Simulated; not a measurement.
Perfect supercell of rock-salt MgO. Computed with r2SCAN on PBE geometries, PAW (plane waves to 500 eV).

Input:

Input:
```yaml
crystal:
  lattice:
    - [4.25362183, 0.0, 0.0]
    - [0.0, 4.25362183, 0.0]
    - [0.0, 0.0, 4.25362183]
  atoms:
    - { symbol: Mg, position: [0.0, 0.0, 0.0] }
    - { symbol: Mg, position: [0.0, 0.5, 0.5] }
    - { symbol: Mg, position: [0.5, 0.0, 0.5] }
    - { symbol: Mg, position: [0.5, 0.5, 0.0] }
    - { symbol: O, position: [0.0, 0.0, 0.5] }
    - { symbol: O, position: [0.0, 0.5, 0.0] }
    - { symbol: O, position: [0.5, 0.0, 0.0] }
    - { symbol: O, position: [0.5, 0.5, 0.5] }
  supercell: [2, 2, 2]
basis:
  ecutwfc: 500
  ecutrho_ratio: 4
  xc_grid: 2
kpoints:
  mp_grid: { grid: [1, 1, 1] }
hamiltonian:
  xc: r2scan
  dispersion: none
  pseudopotentials: { kind: paw }
scf:
  n_extra_bands: 20
  occupations: { method: fermi_dirac, width: 0.01 }
checkpoint:
  write: host.twin.run
  write_every: 1000
output:
  forces: true
  eigenvalues: true
  eigenstates:
    kpoints:
      - [0.0, 0.0, 0.0]
    e_range: [-5.5, 5.5]
    localisation: true
```

Output (later SCF tables left out, long numbers rounded):

```
WARN dft: RAYON_NUM_THREADS=4 ignored (pool sized by the plan → 4); use --threads N
Pseudopotentials: kind: paw
Pseudopotential: Mg, paw, valence charge 10
Pseudopotential: O, paw, valence charge 6
Functional definition: r2SCAN
Crystal: 64 atoms, lattice volume = 615.696 Å³
Basis set: ecut = 500 eV, 15515 PW (Γ), exchange–correlation on 128×128×128 points (8 copies of the dense FFT grid, shifted against one another)
Bands: 276, of which v1, the nominal top of the filled ones, is band 256 counted from 1 (255 counted from 0)
Symmetry: 1536 space group operations
Space group: Fm-3m (ITA 225), of the structure as read, at distance tolerance 8.5e-5 Å
k-points: 1
PAW frozen core: Mg, regenerated for the run's functional
PAW frozen core: O, regenerated for the run's functional
Initial density: superposition of atomic densities (neutral atoms: chi_scale 0, normalization atom), corrected by the library's trained network
Initial wavefunctions: pseudopotential atomic-orbital guess
Eigensolver: davidson (1 slots, one band per worker (no LLC map))
Functional: x = r2scan, c = r2scan; τ floored in thin density (d = 2e-4 eV/Å³)
SCF iter   1: F=—  HF=-79943.288632 eV  |F-HF|=—  |Δ(HF+E_count)|=         —  Δρ=1.03e-2  dr2=4.41e-1  dr2_τ=2.18e0  ethr=1.77e-3  ⟨swp⟩=6.0  Hψ=958  notcnv=0
all-band conjugate gradients solve this SCF's bands
preconditioner: auto → Resta (q_TF=auto, 2.646 Å⁻¹)
SCF iter   2: F=—  HF=-79945.843548 eV  |F-HF|=—  |Δ(HF+E_count)|=    2.55e0  Δρ=5.64e-3  dr2=1.38e-1  dr2_τ=7.08e-3  ethr=8.61e-5  ⟨swp⟩=3.0  Hψ=576  notcnv=0  defer=15
SCF iter   3: F=—  HF=-79945.834719 eV  |F-HF|=—  |Δ(HF+E_count)|=   8.83e-3  Δρ=1.85e-3  dr2=7.69e-3  dr2_τ=1.39e-3  ethr=2.70e-5  ⟨swp⟩=2.0  Hψ=362  notcnv=0  defer=15
SCF iter   4: F=—  HF=-79945.835405 eV  |F-HF|=—  |Δ(HF+E_count)|=   6.86e-4  Δρ=6.72e-4  dr2=2.95e-3  dr2_τ=4.03e-4  ethr=1.50e-6  ⟨swp⟩=2.0  Hψ=394  notcnv=0  defer=15
SCF iter   5: F=—  HF=-79945.834700 eV  |F-HF|=—  |Δ(HF+E_count)|=   7.05e-4  Δρ=1.21e-4  dr2=5.69e-5  dr2_τ=7.70e-6  ethr=5.77e-7  ⟨swp⟩=2.0  Hψ=388  notcnv=0  defer=15
SCF iter   6: F=—  HF=-79945.835570 eV  |F-HF|=—  |Δ(HF+E_count)|=   8.69e-4  Δρ=2.26e-5  dr2=2.14e-6  dr2_τ=1.48e-7  ethr=1.11e-8  ⟨swp⟩=2.0  Hψ=481  notcnv=0  defer=15
SCF iter   7: F=—  HF=-79945.835570 eV  |F-HF|=—  |Δ(HF+E_count)|=  8.15e-10  Δρ=8.41e-6  dr2=4.64e-7  dr2_τ=1.40e-8  ethr=4.18e-10  ⟨swp⟩=2.0  Hψ=476  notcnv=0  defer=15
SCF iter   8: F=-79945.835570 eV  HF=-79945.835570 eV  |F-HF|=2.47e-10  |Δ(HF+E_count)|=   4.52e-8  Δρ=6.70e-7  dr2=9.40e-10  dr2_τ=1.44e-10  ethr=1.95e-11  ⟨swp⟩=7.0  Hψ=1099  notcnv=0
SCF 1 converged in 8 iterations: F = -79945.835570 eV  dr2 = 9.40e-10
NSCF: frozen V_eff on 1 k-points
SCF converged after 8 iterations
Free energy (F): -79945.835570 eV
Harris-Foulkes:  -79945.835570 eV  (|F-HF|=2.47e-10)
Internal energy: -79945.835570 eV  (E = F + TS)
E sigma→0 (E₀):  -79945.835570 eV
Fermi energy:    10.047748 eV
--- Per-component energies (eV) ---
  E_band       = -10186.879414
  E_kinetic    = 8184.729454
  E_local      = -51955.194496  (includes V_loc(G=0)·N_el)
  E_nonlocal   = 4559.538426
  E_hartree    = 18012.082243
  E_xc         = -3294.441796
  E_vxc        = -4756.203221  (∫ρ·V_xc dr)
  E_paw        = -14594.116980  (= ΣΔE_a)
  E_vpaw       = -2552.942398  (= ΣTr[D̂ρ^β])
  E_aug_tail   = 0.036016  (compensation charges beyond the density's cutoff)
  E_vtau       = 308.997095  (kinetic-family band-sum trace: ∫τ·v_τ [+ j·A + Jᵃ·Aᵃ] dr)
  E_ewald      = -40856.607667
  E_core_change = -1.860770  (= ΣΔE_core)
  E_smearing   = -0.000000  (= −TS)
  E_closure    = 0.000000  (closes the sum)
  Σ components = -79945.835570   (vs F -79945.835570, Δ=0.00e0)
  [band-id]    e_kinetic+e_local+e_nonlocal+2·e_hartree+e_vxc+e_vpaw+e_augmentation_tail+e_vtau = -10186.874638   (vs E_band -10186.879414, Δ=4.78e-3)
--- Forces (eV/Å), atoms counted from 1 ---
  atom   1  Mg    -0.00000000    -0.00000000     0.00000000
  atom   2  Mg    -0.00000000    -0.00000000     0.00000000
  atom   3  Mg    -0.00000000    -0.00000000    -0.00000000
  atom   4  Mg    -0.00000000    -0.00000000     0.00000000
  atom   5  O      0.00000000     0.00000000     0.00000000
  atom   6  O      0.00000000     0.00000000     0.00000000
  atom   7  O      0.00000000     0.00000000    -0.00000000
  atom   8  O      0.00000000     0.00000000    -0.00000000
  atom   9  Mg    -0.00000000    -0.00000000     0.00000000
  atom  10  Mg    -0.00000000    -0.00000000    -0.00000000
  atom  11  Mg    -0.00000000    -0.00000000    -0.00000000
  atom  12  Mg    -0.00000000    -0.00000000     0.00000000
  atom  13  O      0.00000000     0.00000000     0.00000000
  atom  14  O      0.00000000     0.00000000     0.00000000
  atom  15  O      0.00000000     0.00000000    -0.00000000
  atom  16  O      0.00000000     0.00000000    -0.00000000
  atom  17  Mg    -0.00000000     0.00000000    -0.00000000
  atom  18  Mg    -0.00000000    -0.00000000    -0.00000000
  atom  19  Mg    -0.00000000    -0.00000000    -0.00000000
  atom  20  Mg    -0.00000000    -0.00000000    -0.00000000
  atom  21  O      0.00000000     0.00000000     0.00000000
  atom  22  O      0.00000000     0.00000000     0.00000000
  atom  23  O      0.00000000     0.00000000    -0.00000000
  atom  24  O      0.00000000     0.00000000    -0.00000000
  atom  25  Mg    -0.00000000    -0.00000000    -0.00000000
  atom  26  Mg    -0.00000000    -0.00000000    -0.00000000
  atom  27  Mg    -0.00000000    -0.00000000    -0.00000000
  atom  28  Mg    -0.00000000    -0.00000000    -0.00000000
  atom  29  O      0.00000000     0.00000000     0.00000000
  atom  30  O      0.00000000     0.00000000     0.00000000
  atom  31  O      0.00000000     0.00000000    -0.00000000
  atom  32  O      0.00000000     0.00000000    -0.00000000
  atom  33  Mg    -0.00000000    -0.00000000     0.00000000
  atom  34  Mg    -0.00000000    -0.00000000     0.00000000
  atom  35  Mg    -0.00000000    -0.00000000     0.00000000
  atom  36  Mg    -0.00000000    -0.00000000     0.00000000
  atom  37  O      0.00000000     0.00000000     0.00000000
  atom  38  O      0.00000000     0.00000000     0.00000000
  atom  39  O      0.00000000     0.00000000    -0.00000000
  atom  40  O      0.00000000     0.00000000    -0.00000000
  atom  41  Mg    -0.00000000     0.00000000     0.00000000
  atom  42  Mg    -0.00000000     0.00000000     0.00000000
  atom  43  Mg    -0.00000000    -0.00000000     0.00000000
  atom  44  Mg    -0.00000000    -0.00000000     0.00000000
  atom  45  O      0.00000000     0.00000000     0.00000000
  atom  46  O      0.00000000     0.00000000     0.00000000
  atom  47  O      0.00000000    -0.00000000    -0.00000000
  atom  48  O      0.00000000    -0.00000000    -0.00000000
  atom  49  Mg    -0.00000000     0.00000000     0.00000000
  atom  50  Mg    -0.00000000     0.00000000     0.00000000
  atom  51  Mg    -0.00000000    -0.00000000     0.00000000
  atom  52  Mg    -0.00000000    -0.00000000     0.00000000
  atom  53  O      0.00000000     0.00000000     0.00000000
  atom  54  O      0.00000000     0.00000000    -0.00000000
  atom  55  O      0.00000000    -0.00000000    -0.00000000
  atom  56  O      0.00000000    -0.00000000    -0.00000000
  atom  57  Mg    -0.00000000     0.00000000     0.00000000
  atom  58  Mg    -0.00000000     0.00000000     0.00000000
  atom  59  Mg    -0.00000000    -0.00000000     0.00000000
  atom  60  Mg    -0.00000000    -0.00000000     0.00000000
  atom  61  O      0.00000000     0.00000000     0.00000000
  atom  62  O      0.00000000    -0.00000000     0.00000000
  atom  63  O      0.00000000     0.00000000    -0.00000000
  atom  64  O      0.00000000    -0.00000000    -0.00000000
  max |Σ_I F_I| component: 5.42e-23 eV/Å
--- Band table (eV) ---
  k-point 0: bands = [bands 245 to 266 of 276] ["6.7368", "6.7368", "6.7368", "6.7368", "6.7368", "6.7368", "6.7368", "6.7368", "6.7368", "7.3781", "7.3781", "7.3781", "12.7064", "15.9993", "15.9993", "15.9993", "15.9993", "16.0876", "16.0876", "16.0876", "16.0876", "16.0876"]
```
